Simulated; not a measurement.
The reference is WS2 (space group P6_3/mmc, No. 194; layered, stacked along the Cartesian z axis).

```
CELL_PARAMETERS angstrom
      3.15413     0.00000     0.00000
     -1.57707     2.73156     0.00000
      0.00000     0.00000    12.14083
ATOMIC_POSITIONS crystal
  W  0.66667 0.33333 0.75000
  W  0.33333 0.66667 0.25000
  S  0.66667 0.33333 0.37970
  S  0.33333 0.66667 0.87970
  S  0.33333 0.66667 0.62030
  S  0.66667 0.33333 0.12030
```

Cartesian axes are those of the cell as printed.

Calculations: PBE-D3(BJ) (PAW, scalar-relativistic without spin-orbit coupling).

For the base:

| Property | Result |
|---|---|
| Hole mass | 0.88 mₑ along c, 0.55 mₑ across (at Γ) |
| Pressure | 0.00 GPa |
| Valence-band top at Γ | 0.00, -1.30, -1.42 eV |

Modification: uniaxial strain ε_xx = +0.60 %, all other strain components held at zero, atoms relaxed at fixed cell.

Task: Estimate the effect on the hole mass, energy relative to the base, pressure and valence-band top at Γ.

Result: The hole mass becomes 0.52 mₑ along x, 0.56 mₑ along y, 0.91 mₑ along z (at Γ) (base: 0.88 mₑ along c, 0.55 mₑ across (at Γ)); the energy grows by 0.5 meV/atom; the pressure (mean of the normal stresses, compression positive) goes from zero to -0.62 GPa; the valence-band top at Γ (three highest levels, from the VBM) goes from 0.00, -1.30, -1.42 eV to 0.00, -1.27, -1.42 eV.

With W present, leaving out spin-orbit coupling can change the band edges. The levels and masses belong to the bands next to the band gap. Effective masses come from finite differences of ±0.01 Å⁻¹. Whether these cells are dynamically stable was not tested.
